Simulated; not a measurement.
Cl on the 1x1 (111) surface of fcc Al, one in each 2x1 cell (14.1 Å²): half a monolayer, with Cl atoms 2.9 Å apart in rows. The slab has four layers, the lower two held fixed. Energies are against ½ Cl2(g), without zero-point or thermal terms; each row is named by its start.

All values below come from PBE (plane waves to 420 eV, PAW).

Q: Which site binds most strongly?
(A) top Al
(B) bridge Al-Al (span 2.9 Å)
(C) hollow Al-Al-Al over Al at depth 4.6 Å

A: B, bridge Al-Al (span 2.9 Å). Adsorption energies: bridge Al-Al (span 2.9 Å) -1.53 eV; hollow Al-Al-Al over Al at depth 4.6 Å -1.48 eV; top Al -1.48 eV. So small a lead may change with coverage or slab thickness.
